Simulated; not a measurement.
## Hypothetical P6_422 SiC: carrier doping

Base system: SiC (space group P6_422, No. 181; a hypothetical phase, not in the database extracts checked).

Space group P6₄22 (No. 181); a = b = 3.085 Å, c = 7.062 Å, α = β = 90.00°, γ = 120.00°

| atom | site | symmetry | x | y | z |
|---|---|---|---|---|---|
| Si | 3c | 222 | 0.5000 | 0.0000 | 0.0000 |
| C | 3d | 222 | 0.5000 | 0.0000 | 0.5000 |

Carriers are added at fixed cell with a uniform background; the Fermi–Dirac width is that of 300 K.

Levels (PAW): PBE (420 eV, no spin-orbit coupling); PBEsol (420 eV, no spin-orbit coupling).

The base cell above is that of PBE; each level relaxes its own structures.

Notes on the quantities. Fermi level from band edge: Fermi level relative to the doped band's edge (positive inside the band; to 0.05 eV).

```csv
case,"Fermi level from band edge, PBE","Fermi level from band edge, PBEsol"
electrons 2.0×10^21 cm⁻³,+0.70 eV,+0.70 eV
electrons 7.0×10^21 cm⁻³,+1.10 eV,+1.10 eV
electrons 1.0×10^22 cm⁻³,+1.25 eV,…
electrons 2.0×10^22 cm⁻³,+1.75 eV,…
holes 2.0×10^21 cm⁻³,+0.40 eV,…
holes 7.0×10^21 cm⁻³,+0.70 eV,…
holes 1.0×10^22 cm⁻³,+0.80 eV,+0.85 eV
holes 2.0×10^22 cm⁻³,+1.20 eV,+1.20 eV
```

**Question.** What belongs in the blanks?

**Answer.** 
- electrons 1.0×10^22 cm⁻³, Fermi level from band edge, PBEsol: +1.25 eV
- electrons 2.0×10^22 cm⁻³, Fermi level from band edge, PBEsol: +1.75 eV
- holes 2.0×10^21 cm⁻³, Fermi level from band edge, PBEsol: +0.45 eV
- holes 7.0×10^21 cm⁻³, Fermi level from band edge, PBEsol: +0.70 eV

The two levels differ by at most about 0.05 eV. They put the cases in the same order.

Charged cell with a jellium background: band edges are those of the host's band count, energies are not comparable with the neutral cell, and many-body gap narrowing is missing. Whether these cells are dynamically stable was not tested. The base started in P3_121 and relaxed to P6_422 at this level.
